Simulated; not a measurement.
## MgSe, response to strain

Consider MgSe in the rock salt structure (space group Fm-3m, No. 225).

```yaml
crystal:
  lattice:
    - [0.00000, 2.73618, 2.73618]
    - [2.73618, 0.00000, 2.73618]
    - [2.73618, 2.73618, 0.00000]
  atoms:
    - { symbol: Mg, position: [0.00000, 0.00000, 0.00000] }
    - { symbol: Se, position: [0.50000, 0.50000, 0.50000] }
```

Cartesian axes are those of the cell as printed.

Strains are applied to the cell and any free atomic positions relax.

Computed with r2SCAN (PAW; 500 eV plane waves; no spin-orbit coupling).

Notes on the quantities. energy relative to the base: free energy F.

```
case                         band gap  energy relative to the base  smallest direct gap
---------------------------  --------  ---------------------------  -------------------
base                          2.48 eV                   0 meV/atom              3.44 eV
tensor shear ε_xy = +2.00 %   2.23 eV                +5.0 meV/atom              3.21 eV
tensor shear ε_xy = +1.71 %   2.27 eV                +3.6 meV/atom              3.25 eV
tensor shear ε_xy = +1.14 %   2.35 eV                +1.6 meV/atom              3.32 eV
tensor shear ε_xy = +0.57 %   2.42 eV                +0.4 meV/atom              3.38 eV
tensor shear ε_xy = +0.86 %   2.38 eV                +0.9 meV/atom              3.35 eV
tensor shear ε_xy = +0.29 %   2.45 eV                +0.1 meV/atom              3.41 eV
tensor shear ε_xy = +1.43 %   2.31 eV                +2.5 meV/atom              3.28 eV
```

No phonon test of stability was made.
